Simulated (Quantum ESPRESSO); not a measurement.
Input and output of a relaxation of the atoms for diamond (C, 2 atoms in the cell; P-1 as started, with the atoms displaced) (Quantum ESPRESSO).

Level of theory: PBEsol, PseudoDojo standard norm-conserving (PBESOL) pseudopotentials (plane waves; Quantum ESPRESSO).

Input as run:

```fortran
&control
    calculation = 'relax'
    prefix = 'c'
    outdir = './tmp/'
    pseudo_dir = './'
    forc_conv_thr = 1.2e-03
/
&system
    ibrav = 0
    nat = 2
    ntyp = 1
    ecutwfc = 85
    occupations = 'smearing'
    smearing = 'gaussian'
    degauss = 0.0036749
/
&electrons
    conv_thr = 1.0e-11
    mixing_beta = 0.3
/
&ions
/
ATOMIC_SPECIES
C     12.0110  C.upf
ATOMIC_POSITIONS angstrom
C     1.8416555434    1.8198028893    1.8189020121
C     2.7174394566    2.7392921107    2.7401929879
K_POINTS automatic
10 10 10  0 0 0
CELL_PARAMETERS angstrom
   0.0000000000     1.8236380000     1.8236380000
   1.8236380000     0.0000000000     1.8236380000
   1.8236380000     1.8236380000     0.0000000000
```

Output (repeated stretches shortened):

```
     Self-consistent Calculation

     iteration #  1     ecut=    85.00 Ry     beta= 0.30

     total energy              =     -24.02229437 Ry
     estimated scf accuracy    <       0.09511674 Ry

     iteration #  2     ecut=    85.00 Ry     beta= 0.30

     total energy              =     -24.00458293 Ry
     estimated scf accuracy    <       0.03921287 Ry

     iteration #  3     ecut=    85.00 Ry     beta= 0.30

     total energy              =     -24.00917619 Ry
     estimated scf accuracy    <       0.00042641 Ry

   [... 9 blocks of this kind left out ...]

     iteration # 13     ecut=    85.00 Ry     beta= 0.30

     total energy              =     -24.00875794 Ry
     estimated scf accuracy    <          2.1E-11 Ry

     iteration # 14     ecut=    85.00 Ry     beta= 0.30
     End of self-consistent calculation

     Number of k-points >= 100: set verbosity='high' to print the bands.

     the Fermi energy is    14.6441 ev

!    total energy              =     -24.00875794 Ry
     estimated scf accuracy    <          9.7E-12 Ry
     smearing contrib. (-TS)   =      -0.00000000 Ry
     internal energy E=F+TS    =     -24.00875794 Ry

     convergence has been achieved in  14 iterations

     Forces acting on atoms (cartesian axes, Ry/au):

     atom    1 type  1   force =    -0.04560560    0.01101536    0.01303365
     atom    2 type  1   force =     0.04560560   -0.01101536   -0.01303365

     Total force =     0.068863     Total SCF correction =     0.000000

     BFGS Geometry Optimization
     Energy error            =      4.7E-03 Ry
     Gradient error          =      4.6E-02 Ry/Bohr

   [... lines left out ...]
     the Fermi energy is    14.4238 ev
!    total energy              =     -24.01049956 Ry
     Total force =     0.000116     Total SCF correction =     0.000000
     bfgs converged in   4 scf cycles and   3 bfgs steps
   [... lines left out ...]
     (criteria: energy <  1.0E-04 Ry, force <  1.2E-03 Ry/Bohr)

     End of BFGS Geometry Optimization

     Final energy             =     -24.0104995606 Ry

     File ./tmp/c.bfgs deleted, as requested
Begin final coordinates

ATOMIC_POSITIONS (angstrom)
C                1.8236272643        1.8236149695        1.8236178602
C                2.7354677357        2.7354800305        2.7354771398
End final coordinates

   JOB DONE.
```

The run converged. 

Summary of the result:
| Item | Value |
|---|---|
| Free energy E − TS | -326.6795 eV |
| Top of the valence band (on the code's own zero) | 12.18 eV |
| Gap on the k-point mesh | 3.93 eV |
| Largest force (vector length) | 0.002 eV/Å |
| Relaxation steps | 3 |

The starting cell comes from a database of computed structures (which also holds hypothetical and non-ambient phases and stackings), without a prior relaxation at this level. Its lattice was rescaled by a random factor within 2.5 % of one. For this run, on top of that: atoms moved at random off the diamond sites, to which they return. The cell was held fixed and is stretched (pressure about -29 GPa with the atoms on their ideal sites), so the energy and gap are not those of diamond at its equilibrium volume.

Cost on one core of a shared machine: roughly 4 min.
